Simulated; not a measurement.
Cell and atoms of molten Hf18O35F2: The frame is taken from the liquid, at a set temperature of 3300 K (mean kinetic temperature of the stretch 3404 K), run with the CHGNet potential and a short-range wall. O and F atoms were pushed apart under 1.9 Å during the dynamics, to hinder bonds among them. The volume is set by the preparation, not predicted. It is a model cell: composition and starting density were chosen by hand, and all elements were melted together. The stretch lasted under a few ps.

```yaml
crystal:
  lattice:
    - [8.93303, 0.00000, 0.00000]
    - [0.00000, 8.93303, 0.00000]
    - [0.00000, 0.00000, 8.93303]
  atoms:
    - { symbol: Hf, position: [0.03901, 0.80146, 0.17366] }
    - { symbol: Hf, position: [0.18538, 0.60325, 0.76160] }
    - { symbol: Hf, position: [0.59169, 0.55975, 0.90053] }
    - { symbol: Hf, position: [0.35343, 0.74531, 0.34443] }
    - { symbol: Hf, position: [0.44454, 0.87892, 0.80667] }
    - { symbol: Hf, position: [0.16431, 0.00129, 0.63417] }
    - { symbol: Hf, position: [0.86838, 0.77354, 0.82233] }
    - { symbol: Hf, position: [0.90164, 0.46635, 0.03332] }
    - { symbol: Hf, position: [0.27513, 0.24501, 0.93209] }
    - { symbol: Hf, position: [0.05720, 0.51789, 0.40562] }
    - { symbol: Hf, position: [0.75870, 0.98319, 0.42868] }
    - { symbol: Hf, position: [0.68502, 0.57816, 0.54916] }
    - { symbol: Hf, position: [0.49824, 0.27622, 0.64911] }
    - { symbol: Hf, position: [0.94107, 0.13411, 0.10227] }
    - { symbol: Hf, position: [0.34971, 0.04296, 0.22801] }
    - { symbol: Hf, position: [0.60623, 0.76921, 0.12772] }
    - { symbol: Hf, position: [0.53234, 0.31998, 0.22537] }
    - { symbol: Hf, position: [0.89968, 0.28393, 0.57473] }
    - { symbol: O, position: [0.73696, 0.22490, 0.68974] }
    - { symbol: O, position: [0.57328, 0.55536, 0.12449] }
    - { symbol: O, position: [0.33434, 0.04006, 0.92811] }
    - { symbol: O, position: [0.31914, 0.15092, 0.69156] }
    - { symbol: O, position: [0.94980, 0.96932, 0.54275] }
    - { symbol: O, position: [0.77822, 0.47423, 0.80900] }
    - { symbol: O, position: [0.36681, 0.78503, 0.13147] }
    - { symbol: O, position: [0.12994, 0.02755, 0.15434] }
    - { symbol: O, position: [0.03810, 0.69771, 0.96753] }
    - { symbol: O, position: [0.21451, 0.53154, 0.28168] }
    - { symbol: O, position: [0.77933, 0.67385, 0.01291] }
    - { symbol: O, position: [0.50268, 0.32695, 0.95621] }
    - { symbol: O, position: [0.29298, 0.38838, 0.75391] }
    - { symbol: O, position: [0.11954, 0.79115, 0.38404] }
    - { symbol: O, position: [0.66128, 0.77242, 0.70241] }
    - { symbol: O, position: [0.52332, 0.51397, 0.70446] }
    - { symbol: O, position: [0.53907, 0.65108, 0.40722] }
    - { symbol: O, position: [0.63079, 0.87450, 0.93315] }
    - { symbol: O, position: [0.88446, 0.10715, 0.32438] }
    - { symbol: O, position: [0.25534, 0.56963, 0.56718] }
    - { symbol: O, position: [0.81011, 0.84699, 0.26362] }
    - { symbol: O, position: [0.59736, 0.19960, 0.43822] }
    - { symbol: O, position: [0.80239, 0.46447, 0.42920] }
    - { symbol: O, position: [0.10351, 0.31369, 0.51328] }
    - { symbol: O, position: [0.55821, 0.92241, 0.30101] }
    - { symbol: O, position: [0.04233, 0.14464, 0.82605] }
    - { symbol: O, position: [0.97426, 0.61596, 0.62909] }
    - { symbol: O, position: [0.94178, 0.56988, 0.21352] }
    - { symbol: O, position: [0.89080, 0.96389, 0.97917] }
    - { symbol: O, position: [0.33226, 0.25486, 0.18113] }
    - { symbol: O, position: [0.73346, 0.30169, 0.12871] }
    - { symbol: O, position: [0.11620, 0.27981, 0.07804] }
    - { symbol: O, position: [0.25282, 0.81738, 0.70570] }
    - { symbol: O, position: [0.37475, 0.63833, 0.92498] }
    - { symbol: O, position: [0.27947, 0.99184, 0.41852] }
    - { symbol: F, position: [0.53157, 0.99926, 0.64027] }
    - { symbol: F, position: [0.42741, 0.40466, 0.42768] }
```

Method: PBE, scalar-relativistic without spin-orbit coupling (plane waves to 420 eV, PAW). Sampling: the zone centre alone; Fermi-Dirac width 0.1 eV; no spin polarisation.

What static pressure (without the ions' kinetic part) does the frame have on this sampling and cutoff?

5.01 GPa

Give the DFT forces beside those of the CHGNet potential, and the mean absolute difference of the components.


```tsv
atom	Fx	Fy	Fz	Fx CHGNet	Fy CHGNet	Fz CHGNet
Hf1	-1.99	0.62	1.01	-2.34	1.05	1.67
Hf2	2.91	-3.10	-1.05	2.73	-2.97	-0.67
Hf3	-2.52	-3.21	0.14	-2.27	-2.87	0.69
Hf4	-3.39	-3.25	3.47	-2.94	-2.84	2.63
Hf5	1.01	0.78	1.93	1.73	0.51	2.03
Hf6	-2.23	3.56	-1.50	-2.58	3.21	-1.53
Hf7	-1.80	1.90	0.94	-2.07	2.09	1.08
Hf8	-1.09	-0.27	-0.11	-1.26	-0.07	-0.02
Hf9	0.23	1.76	-3.16	-0.02	1.72	-1.49
Hf10	1.74	1.30	4.07	0.96	1.06	3.81
Hf11	-2.76	-0.06	0.83	-2.30	0.02	0.82
Hf12	-3.46	3.84	4.45	-3.83	3.89	4.25
Hf13	-0.12	1.00	-0.78	0.06	1.25	-0.79
Hf14	0.01	-0.33	-1.09	-0.08	0.40	0.05
Hf15	-0.93	-1.46	-1.58	-1.21	-0.68	-2.22
Hf16	1.83	3.48	3.60	1.52	2.85	3.01
Hf17	2.39	4.91	0.94	1.47	3.91	0.53
Hf18	-0.45	-1.02	-0.23	-0.21	-0.70	-1.15
O19	-3.34	-0.93	0.95	-3.28	-1.07	1.04
O20	-0.93	-2.47	2.83	-0.72	-2.21	2.96
O21	2.16	-3.56	1.63	2.20	-3.68	0.99
O22	0.13	-1.81	-1.06	0.24	-1.44	-1.36
O23	0.28	0.18	3.09	0.60	0.37	3.73
O24	3.29	0.62	1.07	2.81	0.86	1.18
O25	-0.70	2.38	1.67	-0.32	2.44	1.92
O26	0.34	-3.16	0.96	0.43	-3.92	1.00
O27	1.36	-1.56	-2.29	1.49	-1.47	-2.06
O28	3.65	1.88	-2.77	3.46	2.19	-2.49
O29	0.79	-1.17	-1.79	0.92	-1.77	-2.43
O30	-0.30	0.14	-0.24	-0.63	-0.09	-0.53
O31	-1.67	1.20	2.52	-1.49	0.91	1.74
O32	-0.54	-1.67	-1.95	0.12	-2.44	-2.16
O33	2.16	-1.85	-1.26	2.16	-2.14	-0.72
O34	0.54	-2.43	-5.06	0.81	-2.36	-4.88
O35	1.32	0.78	0.01	0.87	0.56	0.19
O36	-1.71	0.31	1.41	-2.25	0.49	1.09
O37	0.92	3.64	-1.31	0.93	4.09	-2.03
O38	-0.79	2.08	-1.79	-0.89	2.20	-1.30
O39	1.40	-2.13	-1.10	1.68	-2.24	-1.54
O40	-0.08	-0.58	-1.77	-0.22	0.05	-1.10
O41	3.36	-4.33	-0.80	3.36	-4.66	-0.70
O42	-0.34	0.19	-1.09	-0.74	0.02	-0.87
O43	-2.33	0.91	-0.69	-2.65	0.74	-0.56
O44	1.04	0.27	-1.75	1.19	0.22	-2.18
O45	-1.16	1.14	1.82	-0.91	1.24	1.95
O46	-0.11	0.49	-0.38	0.54	0.40	-0.07
O47	0.25	-2.31	-0.15	0.52	-2.12	-0.70
O48	1.22	-1.52	0.48	2.46	-1.61	0.73
O49	4.33	0.01	-1.28	4.28	0.14	-1.19
O50	-5.75	3.85	-0.25	-5.62	3.57	-1.05
O51	-0.55	0.30	0.29	-0.66	0.09	0.16
O52	0.11	1.68	-3.30	-0.39	1.81	-3.63
O53	0.62	-0.05	1.83	0.69	0.07	2.18
F54	0.67	0.12	-0.53	0.18	0.44	-0.26
F55	0.98	-1.07	0.14	1.48	-1.55	0.21
```
(forces in eV/Å)
Mean absolute difference 0.325 eV/Å against an r.m.s. DFT component of 1.99 eV/Å.
